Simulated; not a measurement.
Defect: interstitial Li in ScF3 (R-3c), charge state +1. The step: one Li atom jumps by itself; the atom moves 2.92 Å along (-0.51, 0.00, 0.00) of the unit cell; the moving atom starts with neighbours 4 F at 1.88 Å and ends with 4 F at 1.88 Å. DFT values are from the program (plane-wave PAW, 420 eV unless said) in a cell of 96 host sites, spin-restricted, static, with no finite-size correction. The charge state is imposed; whether it is stable for some Fermi level was not computed. Sites that were not tried may lie lower. For the PBE band: the program found a first-order saddle point.

```
Level                                                                      Forward barrier (eV)  Cost of the band or of the saddle's single point
-------------------------------------------------------------------------  --------------------  ------------------------------------------------
CHGNet universal potential (has no charge state), its own band                             0.14                                                 -
PBE, the Γ point alone, band relaxed                                                       0.20                           roughly 40 core-minutes
PBE, a 2×2×2 k-point mesh shifted by half a step along c, same geometries                  0.20                            roughly 5 core-minutes
r2SCAN at 500 eV, the Γ point alone, same geometries                                       0.27                           roughly 80 core-seconds
```

The program is an electronic-structure code.
